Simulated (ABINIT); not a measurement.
# Input and output of a self-consistent single point for GeO2 (P3_221, 9 atoms in the cell) (ABINIT)

Computed with PBE, norm-conserving pseudopotentials (PseudoDojo nc-sr-05 PBE standard) (plane waves; ABINIT).

This input was run:

```
# GeO2, PseudoDojo nc-sr-05 PBE standard
pp_dirpath "./"
pseudos "Ge.upf, O.upf"
acell 9.3953989832 9.3953989832 10.7067649235
rprim
         1.0000000000    0.0000000489    0.0000000000
        -0.5000000424    0.8660253793    0.0000000000
         0.0000000000    0.0000000000    1.0000000000
natom 9
ntypat 2
znucl 32 8
typat 1 1 1 2 2 2 2 2 2
xcart
         2.5909689581    4.4876903832    5.3533824617
         4.2134606280    0.0000002061    1.7844608206
        -2.1067304925    3.6489638386    8.9223041029
         1.0182262075    3.2148734900    7.9731137032
         1.4044238775    7.4110274455    4.4041920621
        -2.4226508811    5.6474074608    0.8352704209
         2.2750487650    2.4892467301    2.7336512203
         5.7159256157    4.9217810375    6.3025728614
         6.1021236961    0.7256271199    9.8714945026
ecut 84 Ry
occopt 3
tsmear 0.00073499
nband 49
kptopt 1
ngkpt 3 3 3
nshiftk 1
shiftk 0 0 0
nstep 80
toldfe 1.0e-09
prtwf 0
prtden 0
prtvol 1
enunit 2
```

Log, with long lists cut:

```
 Symmetries : space group P3_2 2 1 (#154); Bravais hP (primitive hexag.)

 -outvars: echo values of preprocessed input variables --------
            acell      9.3953989832E+00  9.3953989832E+00  1.0706764923E+01 Bohr
             ecut      4.20000000E+01 Hartree
           enunit           2
              ixc     -101130
         kptrlatt        3    0    0      0    3    0      0    0    3
          kptrlen      2.81861969E+01
            natom           9
            nband          49
            ngfft          60      60      64
             nkpt           7
            nstep          80
             nsym           6
           ntypat           2
           occopt           3
            rprim      1.0000000000E+00  4.8900000000E-08  0.0000000000E+00
                      -5.0000004240E-01  8.6602537930E-01  0.0000000000E+00
                       0.0000000000E+00  0.0000000000E+00  1.0000000000E+00
          spgroup         154
           toldfe      1.00000000E-09 Hartree
           tsmear      7.34990000E-04 Hartree
            typat      1  1  1  2  2  2  2  2  2
             xred      5.5154000003E-01  5.5154000003E-01  5.0000000000E-01
                       4.4846000001E-01  1.4927343167E-11  1.6666666667E-01
                       2.0410266070E-11  4.4846000000E-01  8.3333333333E-01
                       3.0593000002E-01  3.9511000001E-01  7.4468000000E-01
                       6.0489000003E-01  9.1082000002E-01  4.1134666667E-01
                       8.9180000014E-02  6.9407000002E-01  7.8013333332E-02
                       3.9511000001E-01  3.0593000001E-01  2.5532000000E-01
                       9.1082000003E-01  6.0489000002E-01  5.8865333333E-01
                       6.9407000002E-01  8.9180000008E-02  9.2198666666E-01
            znucl       32.00000    8.00000

== DATASET  1 ==================================================================

 Real(R)+Recip(G) space primitive vectors, cartesian coordinates (Bohr,Bohr^-1):
 R(1)=  9.3953990  0.0000005  0.0000000  G(1)=  0.1064351  0.0614503  0.0000000
 R(2)= -4.6976999  8.1366540  0.0000000  G(2)= -0.0000000  0.1229006  0.0000000
 R(3)=  0.0000000  0.0000000 10.7067649  G(3)=  0.0000000  0.0000000  0.0933989
 Unit cell volume ucvol=  8.1850126E+02 bohr^3
 Angles (23,13,12)=  9.00000000E+01  9.00000000E+01  1.20000000E+02 degrees

 getcut: wavevector=  0.0000  0.0000  0.0000  ngfft=  60  60  64
         ecut(hartree)=     42.000   => boxcut(ratio)=   2.04895

12 -101130 2 -1 1560                          pspcod,pspxc,lmax,lloc,mmax
     nproj     2     2     2

12 -101130 2 -1 936                           pspcod,pspxc,lmax,lloc,mmax
     nproj     2     2     1

   1.01327386E+04                                ecore*ucvol(ha*bohr**3)

_setup2: Arith. and geom. avg. npw (full set) are   10649.889   10649.884

--- !BeginCycle
solver: {iscf: 7, nstep: 80, nline: 4, wfoptalg: 0, }
tolerances: {toldfe: 1.00E-09, }
...

     iter   Etot(hartree)      deltaE(h)  residm     vres2
 ETOT  1  -363.29682843160    -3.633E+02 7.441E-01 2.910E+03
 ETOT  2  -366.36621618520    -3.069E+00 1.616E-02 3.292E+03
 ETOT  3  -367.22409503050    -8.579E-01 1.190E-02 3.219E+01
 ETOT  4  -367.22727453673    -3.180E-03 5.524E-03 1.676E+01
 ETOT  5  -367.22720681364     6.772E-05 1.109E-03 1.482E+00
 ETOT  6  -367.22762696837    -4.202E-04 1.351E-03 5.822E-02
 ETOT  7  -367.22763496719    -7.999E-06 7.847E-04 5.773E-03
 ETOT  8  -367.22763583082    -8.636E-07 1.088E-03 2.323E-04
 ETOT  9  -367.22763584309    -1.227E-08 5.020E-04 3.895E-05
 ETOT 10  -367.22763584748    -4.394E-09 9.501E-04 3.487E-06
 ETOT 11  -367.22763584792    -4.405E-10 3.429E-04 1.935E-07
 ETOT 12  -367.22763584793    -4.206E-12 5.975E-04 2.449E-09

 At SCF step   12, etot is converged :
  for the second time, diff in etot=  4.206E-12 < toldfe=  1.000E-09

 Cartesian components of stress tensor (hartree/bohr^3)
  sigma(1 1)= -2.05444708E-04  sigma(3 2)=  0.00000000E+00
  sigma(2 2)= -2.05444707E-04  sigma(3 1)=  0.00000000E+00
  sigma(3 3)= -2.22523451E-04  sigma(2 1)=  8.84757321E-13

 ----iterations are completed or convergence reached----

 reduced coordinates (array xred) for    9 atoms
       0.551540000032      0.551540000027      0.499999999998
       0.448460000008      0.000000000015      0.166666666665
       0.000000000020      0.448460000003      0.833333333332
       0.305930000020      0.395110000008      0.744679999999
       0.604890000028      0.910820000022      0.411346666665
       0.089180000014      0.694070000016      0.078013333332
       0.395110000013      0.305930000014      0.255319999998
       0.910820000027      0.604890000022      0.588653333332
       0.694070000021      0.089180000008      0.921986666665
 cartesian forces (eV/Angstrom) at end:
    1     -0.03868383984936    -0.06700238362246     0.00000000000000
    2      0.07736768625155     0.00000000378787     0.00000000000000
    3     -0.03868384640219     0.06700237983460     0.00000000000000
    4      0.20159968451108    -0.25664235724895     0.22650631362701
    5      0.12145895881069     0.30291162682613     0.22650631362701
    6     -0.32305864332177    -0.04626926957717     0.22650631362701
    7     -0.32305864784691     0.04626923794372    -0.22650631362701
    8      0.20159965941146     0.25664237698931    -0.22650631362701
    9      0.12145898843545    -0.30291161493303    -0.22650631362701
 frms,max,avg= 1.8903599E-01 3.2305865E-01   0.000E+00  0.000E+00  0.000E+00 e/A
 length scales=  9.395398983200  9.395398983200 10.706764923500 bohr
              =  4.971831007519  4.971831007519  5.665775975247 angstroms
 Fermi (or HOMO) energy (hartree) =   0.03755   Average Vxc (hartree)=  -0.36103
 Eigenvalues (hartree) for nkpt=   7  k points:
 kpt#   1, nband= 49, wtk=  0.03704, kpt=  0.0000  0.0000  0.0000 (reduced coord)
  -0.85742   -0.85722   -0.85722   -0.85416   -0.85416   -0.84756   -0.84756   -0.84705
  -0.84647   -0.84307   -0.84307   -0.84304   -0.84199   -0.84199   -0.84150   -0.68732
  -0.62222   -0.62222   -0.59206   -0.59206   -0.58574   -0.28967   -0.28967   -0.17615
  -0.16086   -0.15585   -0.15585   -0.07805   -0.07805   -0.07555   -0.06840   -0.04241
  -0.03662   -0.03662   -0.01178   -0.01178   -0.01047    0.00080    0.00080    0.13354
   0.28431    0.28431    0.33798    0.33798    0.38969    0.39138    0.39196    0.39421
   0.40946
      occupation numbers for kpt#   1
   2.00000    2.00000    2.00000    2.00000    2.00000    2.00000    2.00000    2.00000
   2.00000    2.00000    2.00000    2.00000    2.00000    2.00000    2.00000    2.00000
   2.00000    2.00000    2.00000    2.00000    2.00000    2.00000    2.00000    2.00000
   2.00000    2.00000    2.00000    2.00000    2.00000    2.00000    2.00000    2.00000
   2.00000    2.00000    2.00000    2.00000    2.00000    2.00000    2.00000    0.00000
   0.00000    0.00000    0.00000    0.00000    0.00000    0.00000    0.00000    0.00000
   0.00000
 prteigrs : prtvol=0 or 1, do not print more k-points.

 Fermi (or HOMO) energy (eV) =   1.02173   Average Vxc (eV)=  -9.82423
 Eigenvalues (   eV  ) for nkpt=   7  k points:
 kpt#   1, nband= 49, wtk=  0.03704, kpt=  0.0000  0.0000  0.0000 (reduced coord)
 -23.33150  -23.32602  -23.32602  -23.24295  -23.24295  -23.06336  -23.06336  -23.04943
 -23.03369  -22.94099  -22.94099  -22.94037  -22.91170  -22.91170  -22.89835  -18.70295
 -16.93149  -16.93149  -16.11077  -16.11077  -15.93874   -7.88221   -7.88221   -4.79323
  -4.37722   -4.24077   -4.24077   -2.12382   -2.12382   -2.05588   -1.86134   -1.15395
  -0.99655   -0.99655   -0.32053   -0.32053   -0.28495    0.02179    0.02180    3.63388
   7.73655    7.73657    9.19688    9.19688   10.60412   10.65007   10.66584   10.72705
  11.14208
 prteigrs : prtvol=0 or 1, do not print more k-points.

--- !EnergyTerms
comment             : Components of total free energy in Hartree
kinetic             :  2.70303056865695E+02
hartree             :  1.28348998599140E+02
xc                  : -9.08712956453980E+01
Ewald energy        : -1.96260132396833E+02
psp_core            :  1.23796249087621E+01
local_psp           : -3.32220063428684E+02
non_local_psp       : -1.58907824750609E+02
internal            : -3.67227635847927E+02
'-kT*entropy'       :  2.44607782254829E-15
total_energy        : -3.67227635847927E+02
total_energy_eV     : -9.99277216305823E+03
band_energy         : -3.62226858658632E+01
...

-Cartesian components of stress tensor (GPa)         [Pressure=  6.2119E+00 GPa]
- sigma(1 1)= -6.04439098E+00  sigma(3 2)=  0.00000000E+00
- sigma(2 2)= -6.04439094E+00  sigma(3 1)=  0.00000000E+00
- sigma(3 3)= -6.54686485E+00  sigma(2 1)=  2.60304547E-08

 Calculation completed.
```

The run converged in 12 iterations.

The starting cell comes from a database of computed structures (which also holds hypothetical and non-ambient phases and stackings), without a prior relaxation at this level. Its lattice was rescaled by a random factor within 2.5 % of one. With a pressure of about 6 GPa the cell is away from its equilibrium volume at this level.

Cost on one core of a shared machine: roughly 2 min.
